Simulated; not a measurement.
## Effect of isotropic strain +0.96 % on Cu3N

The parent structure is Cu₃N (space group Pm-3m, No. 221; a = 3.787 Å).

Perturbation: every lattice vector is stretched by 0.96 %, atoms relaxed at fixed cell.

Calculations: r2SCAN, PAW, 500 eV (spin-orbit coupling left out). Settings: 9×9×9 k-points, 0.05 eV Fermi–Dirac smearing.

| quantity | base | changed | shift |
|---|---|---|---|
| volume per atom | 13.58 Å³ | 13.97 Å³ | +0.39 Å³ |
| shortest interatomic distance | 1.894 Å | 1.912 Å | +0.018 Å |
| energy relative to the base (free energy F) | 0 meV/atom | +4.4 meV/atom | +4.4 meV/atom |
| pressure | 0.00 GPa | -3.45 GPa | -3.45 GPa |
| band gap | 0.23 eV | 0.33 eV | +0.10 eV |
| gap character | indirect, R → M | indirect, R → M | – |
| smallest direct gap | 0.81 eV | 0.90 eV | +0.09 eV |
| mean gap deformation potential ΔEg/Δln V | – | +3.4 eV | – |
| width of the top valence band | 1.93 eV | 1.86 eV | -0.07 eV |
| hole mass (degenerate bands, along [100]) | 0.13, 0.13, 2.0 mₑ (at R) | 0.16, 0.16, 2.0 mₑ (at R) | – |
| valley order (the lowest conduction-band minima on the path, energy above the VBM, named in the base's zone) | M along ⟨110⟩ 0.23 eV; Γ 1.21 eV; X along ⟨100⟩ 1.84 eV | M along ⟨110⟩ 0.33 eV; Γ 1.13 eV; X along ⟨100⟩ 1.76 eV | – |

Final structure:

```xyz
4
Lattice="3.8236 0.0000 0.0000 0.0000 3.8236 0.0000 0.0000 0.0000 3.8236" Properties=species:S:1:pos:R:3 pbc="T T T"
N      0.0000     0.0000     0.0000
Cu     1.9118     0.0000     0.0000
Cu     0.0000     0.0000     1.9118
Cu     0.0000     1.9118     0.0000
```

Masses are band curvatures over ±0.01 Å⁻¹ around the edge. No phonon test of stability was made. All final runs are without spin polarisation. The zero or small gap of Cu3N can change with the level of theory.
